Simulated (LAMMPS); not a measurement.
MD from the crystal across the composition of CeO2 (fluorite) with a share x of Ce sites Yb and one O vacancy for every two Yb; each row has its own temperature. Enthalpies count from separated ions, not neutral atoms, and include the kinetic energy.

Level of theory: classical MD, Buckingham potential of Lewis and Catlow, J. Phys. C 18, 1149 (1985), first set, used with rigid ions (no shells), PPPM sums, short-range terms cut at 10 Å, modified for these runs by an r^-4 repulsive force inside the short-range force's maximum; code LAMMPS.

```csv
x,volume,state,enthalpy,self-diffusion coefficient of O (not corrected for cell size),T (K)
0.08,14.395 ± 0.004 Å³/atom,superionic: O diffuses in a host lattice that stays in place,-33.213 ± 0.001 eV/atom,(3.8 ± 0.3) × 10^-6 cm²/s,2000
0.16,14.659 ± 0.001 Å³/atom,superionic: O diffuses in a host lattice that stays in place,-32.6098 ± 0.0009 eV/atom,(7.0 ± 0.6) × 10^-6 cm²/s,2500
0.3,14.753 ± 0.002 Å³/atom,superionic: O diffuses in a host lattice that stays in place,-31.748 ± 0.001 eV/atom,(8.9 ± 0.6) × 10^-6 cm²/s,2500
```

Caution: the potential ionic pair potential lewis1985a is fitted to static crystal properties with a polarisable anion, which is rigid here.

Caution: the random arrangement on this lattice is imposed, and need not be a phase that exists in equilibrium.

Caution: a run this short can hold a crystal over, or a liquid under, the potential's own melting point, which these runs don't give.

States go by the mean squared displacement: a species diffuses where it passes 1.5 Å², still rises and gives D over 1e-6 cm²/s; a crystal has left its structure where atoms lie 0.35 Å off their sites on average or a cubic box changes its shape by 3 %, or the axial ratios of another lie 8 % off the starting cell's, which the potential's own relaxation can also do.

Errors of D are the spread over four groups of atoms in one short run; a floor of about 5 %, a picked value, is safer.

Errors shown are sampling errors alone.
